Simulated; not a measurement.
A calculation on CsCl-type AlIr (cell taken from a computed entry) returned lattice constant a 2.985 Å, cohesive energy 6.89 eV/atom.

Problem. Which level of theory produced these numbers?
A) LDA
B) PBE-D3(BJ)
C) PBE
D) r²SCAN

Solution. B, PBE-D3(BJ)

The others give: LDA 2.969 Å, 7.61 eV/atom; r²SCAN 2.993 Å, 6.40 eV/atom; PBE 3.015 Å, 6.31 eV/atom.

Unless a cell is named, each level is at its own relaxed cell (LDA 13.08, PBE 13.71, PBE-D3(BJ) 13.30, r²SCAN 13.40 Å³/atom).

Caveats: the relaxation could not lower the start's symmetry, so the cell can be a saddle point above a distorted one (LDA, r²SCAN, PBE, PBE-D3(BJ)). The program's density-functional and Hartree–Fock values are scalar-relativistic unless marked +SOC, with PAW data made under PBE.
